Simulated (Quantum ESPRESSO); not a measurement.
Worked example: self-consistent single point of TePt (P6_3/mmc, 4 atoms in the cell) in Quantum ESPRESSO

Method of the run: LDA (PZ), GBRV 1.5 ultrasoft (LDA) pseudopotentials (plane waves; Quantum ESPRESSO 7.5).

The input file:

```fortran
&CONTROL
    calculation = 'scf'
    prefix = 'scf'
    outdir = './tmp'
    pseudo_dir = './'
    tprnfor = .true.
    tstress = .true.
/
&SYSTEM
    ibrav = 4
    celldm(1) = 7.8985901695
    celldm(3) = 1.328155942102
    nat = 4
    ntyp = 2
    ecutwfc = 40
    ecutrho = 320
    occupations = 'smearing'
    smearing = 'cold'
    degauss = 0.0073499
/
&ELECTRONS
    conv_thr = 1.0d-10
    mixing_beta = 0.7
/
ATOMIC_SPECIES
Te   127.6000  te_lda_v1.uspp.F.UPF
Pt   195.0840  pt_lda_v1.4.uspp.F.UPF
ATOMIC_POSITIONS {alat}
Te    0.5000000000    0.2886751346    0.9961169566
Te    0.0000000000    0.5773502692    0.3320389855
Pt    0.0000000000    0.0000000000    0.6640779710
Pt    0.0000000000    0.0000000000    0.0000000000
K_POINTS {automatic}
6 6 4  0 0 0
```

Log, with long lists cut:

```
     G-vector sticks info
     --------------------
     sticks:   dense  smooth     PW     G-vecs:    dense   smooth      PW
     Sum        1381     685    199                54863    19291    3185

     bravais-lattice index     =            4
     lattice parameter (alat)  =       7.8986  a.u.
     unit-cell volume          =     566.7982 (a.u.)^3
     number of atoms/cell      =            4
     number of atomic types    =            2
     number of electrons       =        44.00
     number of Kohn-Sham states=           26
     kinetic-energy cutoff     =      40.0000  Ry
     charge density cutoff     =     320.0000  Ry
     scf convergence threshold =      1.0E-10
     mixing beta               =       0.7000
     number of iterations used =            8  plain     mixing
     Exchange-correlation=  SLA  PZ   NOGX NOGC
                           (   1   1   0   0   0   0   0)

     crystal axes: (cart. coord. in units of alat)
               a(1) = (   1.000000   0.000000   0.000000 )
               a(2) = (  -0.500000   0.866025   0.000000 )
               a(3) = (   0.000000   0.000000   1.328156 )

     reciprocal axes: (cart. coord. in units 2 pi/alat)
               b(1) = (  1.000000  0.577350 -0.000000 )
               b(2) = (  0.000000  1.154701  0.000000 )
               b(3) = (  0.000000 -0.000000  0.752924 )

     ./te_lda_v1.uspp.F.UPF
     Pseudo is Ultrasoft + core correction, Zval =  6.0
     Using radial grid of  891 points,  5 beta functions with:
     Q(r) pseudized with  6 coefficients,  rinner =    1.800   1.800   1.800
                                                       1.800   1.800

     ./pt_lda_v1.4.uspp.F.UPF
     Pseudo is Ultrasoft + core correction, Zval = 16.0
     Using radial grid of  985 points,  6 beta functions with:
     Q(r) pseudized with  8 coefficients,  rinner =    1.300   1.300   1.300
                                                       1.300   1.300

     atomic species   valence    mass     pseudopotential
     Te                6.00   127.60000     Te( 1.00)
     Pt               16.00   195.08400     Pt( 1.00)

     24 Sym. Ops., with inversion, found (12 have fractional translation)

   Cartesian axes

     site n.     atom                  positions (alat units)
         1        Te     tau(   1) = (   0.5000000   0.2886751   0.9961170  )
         2        Te     tau(   2) = (   0.0000000   0.5773503   0.3320390  )
         3        Pt     tau(   3) = (   0.0000000   0.0000000   0.6640780  )
         4        Pt     tau(   4) = (   0.0000000   0.0000000   0.0000000  )

     number of k points=    21  Marzari-Vanderbilt smearing, width (Ry)=  0.0073
                       cart. coord. in units 2pi/alat
        k(    1) = (   0.0000000   0.0000000   0.0000000), wk =   0.0138889
        k(    2) = (   0.0000000   0.0000000   0.1882309), wk =   0.0277778
        k(    3) = (   0.0000000   0.0000000  -0.3764618), wk =   0.0138889
   [... 18 lines left out ...]

     Dense  grid:    54863 G-vectors     FFT dimensions: (  45,  45,  60)

     Smooth grid:    19291 G-vectors     FFT dimensions: (  32,  32,  48)

     Initial potential from superposition of free atoms

     starting charge      42.9996, renormalised to      44.0000

     negative rho (up, down):  3.762E-01 0.000E+00

     Self-consistent Calculation

     iteration #  1     ecut=    40.00 Ry     beta= 0.70
     Davidson diagonalization with overlap
     ethr =  1.00E-02,  avg # of iterations =  2.2

     negative rho (up, down):  3.372E-01 0.000E+00

     total energy              =    -473.33783892 Ry
     estimated scf accuracy    <       2.43574631 Ry

     iteration #  2     ecut=    40.00 Ry     beta= 0.70
     Davidson diagonalization with overlap
     ethr =  5.54E-03,  avg # of iterations =  2.7

     negative rho (up, down):  3.498E-01 0.000E+00

     total energy              =    -474.00370678 Ry
     estimated scf accuracy    <       4.99525215 Ry

     iteration #  3     ecut=    40.00 Ry     beta= 0.70
     Davidson diagonalization with overlap
     ethr =  5.54E-03,  avg # of iterations =  2.0

     negative rho (up, down):  3.491E-01 0.000E+00

     total energy              =    -474.71599395 Ry
     estimated scf accuracy    <       0.04301984 Ry

   [... 6 blocks of this kind left out ...]

     iteration # 10     ecut=    40.00 Ry     beta= 0.70
     Davidson diagonalization with overlap
     ethr =  4.89E-12,  avg # of iterations =  4.7

     negative rho (up, down):  3.498E-01 0.000E+00

     total energy              =    -474.73728529 Ry
     estimated scf accuracy    <          6.2E-10 Ry

     iteration # 11     ecut=    40.00 Ry     beta= 0.70
     Davidson diagonalization with overlap
     ethr =  1.41E-12,  avg # of iterations =  2.1

     negative rho (up, down):  3.498E-01 0.000E+00

     End of self-consistent calculation

          k = 0.0000 0.0000 0.0000 (  2391 PWs)   bands (ev):

   -39.2876 -39.1093 -39.1093 -39.0849 -39.0849 -39.0354  -0.5459   2.2361
     6.3341   7.4754   7.4754   8.0939   9.4719   9.4719  10.2255  10.2255
    11.7697  11.7697  12.0708  12.0708  13.9369  14.2949  15.3695  15.4350
    16.0317  16.0317

          k = 0.0000 0.0000 0.1882 (  2385 PWs)   bands (ev):

   -39.2512 -39.1057 -39.1057 -39.0885 -39.0885 -39.0727  -0.2732   1.5678
     7.2988   7.7294   7.7294   8.5331   9.5097   9.5097   9.6896   9.6896
    11.0447  11.0447  12.2933  12.7308  13.3209  13.3209  15.7299  15.7299
    16.5921  16.8373

   [... 19 blocks of this kind left out ...]

     the Fermi energy is    13.6553 ev

!    total energy              =    -474.73728529 Ry
     estimated scf accuracy    <          9.2E-13 Ry
     smearing contrib. (-TS)   =       0.00020831 Ry
     internal energy E=F+TS    =    -474.73749359 Ry

     The total energy is F=E-TS. E is the sum of the following terms:
     one-electron contribution =    -142.49185401 Ry
     hartree contribution      =      98.72023675 Ry
     xc contribution           =    -142.68836583 Ry
     ewald contribution        =    -288.27751051 Ry

     convergence has been achieved in  11 iterations

     negative rho (up, down):  3.498E-01 0.000E+00

     Forces acting on atoms (cartesian axes, Ry/au):

     atom    1 type  1   force =     0.00000000    0.00000000   -0.00000000
   [... zero for the other atoms too ...]

     Total force =     0.000000     Total SCF correction =     0.000000

     negative rho (up, down):  3.498E-01 0.000E+00
          total   stress  (Ry/bohr**3)                   (kbar)     P=       10.36
   0.00013059   0.00000000   0.00000000           19.21        0.00        0.00
   0.00000000   0.00013059   0.00000000            0.00       19.21        0.00
   0.00000000   0.00000000  -0.00004993            0.00        0.00       -7.34

   JOB DONE.
```

The run converged in 11 iterations.

The starting cell comes from a database of computed structures (which also holds hypothetical and non-ambient phases and stackings), without a prior relaxation at this level. Its lattice was rescaled by a random factor within 2.5 % of one. Spin polarisation is off.

Cost on one core of a shared machine: roughly 40 s.
